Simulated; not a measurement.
Partial pair distribution functions of a relaxed model of amorphous Si30C12N24, broadened by 0.06 Å; density 2.41 g/cm³. Computed with PBE, scalar-relativistic without spin-orbit coupling (plane waves to 420 eV, PAW).

A CHGNet melt-quench gave the starting glass, which DFT then relaxed. N atoms were pushed apart under 1.9 Å during the dynamics, to hinder bonds among them. The hot cell started wider than the set density and was brought back towards it in steps. It is the lowest in DFT energy of 2 quenches. It is a model cell: composition and starting density were chosen by hand, and all elements were melted together. No dispersion term was used. A short ab initio anneal came between quench and relaxation. Its density started from a set value of 2.41 and ended at 2.41 g/cm³. The simulated quench (nominally 2000 K/ps over its main leg) is rapid and tends to freeze in more defects than a deposited or slowly cooled glass has. A cell of this size samples the disorder only roughly. The volume was held where the preparation left it and the shape relaxed, at a PBE pressure of -2.1 GPa (tension). Stress components on the final sampling reach 2.2 GPa. On a 2×2×2 Γ-centred mesh force components of up to 0.55 eV/Å stay, since the relaxation ran on the zone centre alone.

```csv
r (Å),g Si-N,g Si-C,g Si-Si,g C-C
1.15,0.00,0.00,0.00,0.01
1.25,0.00,0.00,0.00,0.61
1.35,0.00,0.00,0.00,3.50
1.45,0.00,0.00,0.00,1.27
1.55,0.09,0.00,0.00,0.03
1.65,2.59,0.05,0.00,0.00
1.75,10.42,1.55,0.00,0.00
1.85,5.31,5.78,0.00,0.00
1.95,0.69,4.92,0.00,0.00
2.05,0.11,1.82,0.00,0.00
2.15,0.00,0.88,0.01,0.00
2.25,0.00,0.55,0.28,0.00
2.35,0.00,0.13,1.50,0.00
2.45,0.00,0.37,1.46,0.00
2.55,0.09,0.35,1.03,0.00
2.65,0.32,0.54,0.93,0.00
2.75,0.36,0.85,0.82,0.00
2.85,0.54,1.32,1.23,0.01
2.95,0.68,1.08,2.26,0.31
3.05,1.10,0.54,2.68,0.87
3.15,1.18,0.48,2.05,1.69
3.25,1.06,0.59,1.55,3.08
3.35,0.72,0.60,1.41,1.32
3.45,0.83,0.86,0.69,1.17
3.55,1.00,1.08,0.57,0.64
3.65,0.92,1.02,0.36,0.74
3.75,1.01,1.06,0.48,1.72
3.85,1.14,0.89,0.57,2.06
3.95,1.22,0.92,0.54,0.97
4.05,1.48,1.12,0.64,0.63
4.15,1.35,1.19,0.99,0.33
4.25,1.14,1.61,1.02,0.82
4.35,1.22,1.11,0.82,1.20
4.45,1.30,1.03,0.97,1.02
4.55,1.23,0.99,0.97,0.98
4.65,1.07,0.77,1.12,0.77
4.75,0.85,0.82,1.12,0.58
```

Within 2.12 Å each Si has 2.00 N neighbours on average.
